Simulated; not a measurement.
**(MgS)10/(ZnS)2 zinc blende (111) superlattice on MgS (MgS held in this type, which need not be the stable form)**

A (111) superlattice of 10 double layers of MgS and 2 of ZnS (both in the zinc blende type), in-plane lattice that of MgS; the cell holds Mg10S12Zn2 (MgS held in this type, which need not be the stable form).

Level of theory: PBE (plane waves to 420 eV, PAW). Spin–orbit coupling is left out; PBE gaps are too small against experiment. Its k-point mesh 9×9×1, Fermi–Dirac width 0.01 eV.

- period = 38.99 Å
- in-plane lattice vector = 4.029 Å
- strain of bulk ZnS held on this lattice, in plane and along the normal = +4.68 %, then -2.56 %
- PBE gap of the superlattice over the mesh and listed points off it = 2.40 eV

```
CELL_PARAMETERS angstrom
      4.02918     0.00000     0.00000
     -2.01459     3.48937     0.00000
      0.00000     0.00000    38.99231
ATOMIC_POSITIONS crystal
  Mg 0.00000 0.00000 0.00030
  S  0.00000 0.00000 0.06361
  Mg 0.33333 0.66667 0.08471
  S  0.33333 0.66667 0.14797
  Mg 0.66667 0.33333 0.16906
  S  0.66667 0.33333 0.23231
  Mg 0.00000 0.00000 0.25337
  S  0.00000 0.00000 0.31661
  Mg 0.33333 0.66667 0.33766
  S  0.33333 0.66667 0.40090
  Mg 0.66667 0.33333 0.42194
  S  0.66667 0.33333 0.48518
  Mg 0.00000 0.00000 0.50623
  S  0.00000 0.00000 0.56947
  Mg 0.33333 0.66667 0.59054
  S  0.33333 0.66667 0.65379
  Mg 0.66667 0.33333 0.67488
  S  0.66667 0.33333 0.73814
  Mg 0.00000 0.00000 0.75918
  S  0.00000 0.00000 0.82260
  Zn 0.33333 0.66667 0.84077
  S  0.33333 0.66667 0.90128
  Zn 0.66667 0.33333 0.91923
  S  0.66667 0.33333 0.97979
```
